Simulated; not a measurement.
Cell and atoms of amorphous Si20O32C6H16:

```xyz
74
Lattice="11.1429 0.2808 0.1240 0.2808 10.5635 -0.1045 0.1240 -0.1045 9.1145" Properties=species:S:1:pos:R:3 pbc="T T T"
Si     1.5918     7.3152     3.7957
Si     3.5419     8.9553     5.6972
Si     5.9149     1.4509     5.6378
Si     4.0397     1.9883     8.2583
Si     2.0554     2.0788     2.6809
Si     5.1449     6.6725     2.2623
Si    10.1213     8.7152     5.1286
Si     7.0460     5.9272     5.9113
Si     2.7411     4.7763     8.2690
Si     8.2994     1.0590     4.7287
Si     7.8359     2.7801     0.5629
Si     4.6593     1.6645     3.7457
Si     6.1583     9.1402     0.8889
Si    11.0941     8.6442     8.1206
Si     9.0191     5.6320     0.9796
Si     8.9017     3.4071     6.7810
Si     4.9965     1.7036     1.2969
Si     8.7230    10.3806     9.0991
Si     4.9188     7.0733     7.8970
Si    11.3250     4.8473     8.1026
O      8.0037     2.9546     8.0799
O      8.5574     1.3486     0.8938
O      5.7952     8.2118     8.6911
O      3.9898     7.8379     6.8071
O     10.8264     7.3568     9.1213
O      1.4118     4.1231     9.0543
O      8.5744     4.1023     1.2781
O     11.2906     8.3765     4.0066
O      4.8182     1.3652     6.9661
O      9.0984     2.1767     5.7518
O      2.4049     9.9920     6.2155
O      8.9696     7.5156     4.7047
O      1.5133     3.6932     2.7500
O      5.9327     6.0165     7.1751
O      1.5403     5.1571     6.9844
O      1.4531     5.7968     4.5202
O      5.6634     8.2483     2.1686
O     10.4614     3.7162     7.3460
O      2.7687     8.1168     4.5252
O     10.2075     9.8746     8.7080
O      2.9995     2.0106     4.0331
O     10.7340     8.2811     6.5675
O      5.1629     6.1926     3.8209
O      8.2078     4.7434     6.1809
O      1.9916     8.3288     1.3629
O      7.8240     9.2967     0.8909
O      9.4788    10.1838     5.0248
O      8.4903     6.7499     2.0766
O      2.5610     1.2241     8.2922
O      5.6125    10.6594     0.8793
O      6.3227     2.7082     1.1196
O      3.7912     3.6138     7.9118
C      3.5273     6.3115     8.9948
C      7.8257     7.5549     5.7437
C      6.1024     5.2319     4.3959
C      2.3189     7.3328     2.0007
C     10.2926     6.0810     8.9055
C      3.3927     6.3851     1.4627
H      2.0675     1.1959     0.0742
H      3.1894     5.3774     1.8652
H      6.0254     5.8061     1.4204
H      7.1712     8.3816     5.4385
H      1.3651     8.7095     8.1097
H      8.7835     7.2464     3.7599
H      2.7909     7.1085     8.7681
H      4.7471     9.5734     5.1199
H      5.5396     4.3206     4.6493
H      1.1219     3.9400     1.8818
H      1.4826     4.9971     3.9201
H      8.4328     7.6546     1.6663
H      7.8844    10.6306     7.9048
H      2.2993     0.0773     7.0409
H      6.8361     4.9154     3.6343
H      1.5535     5.4469     5.9604
```

Level of theory: PBE, spin-unpolarised (no magnetic state was tried for the dangling bonds), scalar-relativistic without spin-orbit coupling (plane waves to 420 eV, PAW).

Preparation: random packing, a CHGNet melt and quench, and a DFT relaxation. O atoms were pushed apart under 1.9 Å during the dynamics, to hinder bonds among them. The hot cell started wider than the set density and was brought back towards it in steps. It is the lowest in DFT energy of 2 quenches. It is a model cell: composition and starting density were chosen by hand, and all elements were melted together. No dispersion term was used. Its density started from a set value of 1.80 and ended at 1.80 g/cm³. Cooling (nominally 420 K/ps over its main leg) ran many orders faster than in experiment, which tends to leave more defects and strain. Values belong to this one cell and scatter from quench to quench. The volume was held where the preparation left it and the shape relaxed, at a PBE pressure of -0.9 GPa (tension). Stress components on the final sampling reach 1.0 GPa. On a 2×2×2 Γ-centred mesh force components of up to 0.20 eV/Å stay, since the relaxation ran on the zone centre alone.

Neighbours within Si-Si 2.60 Å, Si-O 1.96 Å, Si-C 2.19 Å, Si-H 1.70 Å, O-O 1.58 Å, O-C 1.74 Å, O-H 1.24 Å, C-C 1.78 Å, C-H 1.32 Å, H-H 0.90 Å count as bonded. Two cations that share two anions don't count as bonded, nor two that share one unless they lie closer than Si-Si 2.38 Å, Si-C 2.00 Å, C-C 1.63 Å.

**Question.** Give the coordination numbers, mean bond lengths and angles.

**Answer.** 
```
Property                                                Value
-----------------------  ------------------------------------
Mean coordination of Si  3.70 (1 with 2, 4 with 3, 15 with 4)
Mean coordination of O   2.03 (1 with 1, 29 with 2, 2 with 3)
Mean coordination of C              3.50 (3 with 3, 3 with 4)
Mean coordination of H                       1.00 (16 with 1)
Mean Si-O bond           1.658 Å (spread 0.043 Å, 54 counted)
Mean Si-Si bond           2.444 Å (spread 0.108 Å, 4 counted)
Mean Si-C bond            1.869 Å (spread 0.071 Å, 8 counted)
Mean O-H bond             1.001 Å (spread 0.027 Å, 7 counted)
Bond angle at Si                     mean 110.1°, spread 8.8°
Bond angle at O                     mean 134.0°, spread 18.8°
Bond angle at C                      mean 111.4°, spread 7.0°
```

**Question.** Which atoms depart from the most common coordination of their element? For C, three and four are equally common; take four as the reference.

**Answer.** Si3 has 3 (O29 1.72 Å, Si12 2.28 Å, Si10 2.58 Å); Si5 has 2 (O41 1.65 Å, O33 1.70 Å); Si10 has 3 (O30 1.71 Å, O47 1.74 Å, Si3 2.58 Å); Si12 has 3 (O41 1.72 Å, Si3 2.28 Å, Si17 2.47 Å); Si15 has 3 (O27 1.62 Å, O48 1.65 Å, C57 1.74 Å); O32 has 3 (H64 1.00 Å, C54 1.55 Å, Si7 1.72 Å); O35 has 3 (H74 1.06 Å, Si20 1.78 Å, Si9 1.80 Å); O45 has 1 (C56 1.23 Å); C54 has 3 (H62 1.10 Å, O32 1.55 Å, Si8 1.81 Å); C56 has 3 (O45 1.23 Å, C58 1.53 Å, Si1 1.94 Å); C57 has 3 (O25 1.40 Å, Si15 1.74 Å, Si20 1.80 Å).
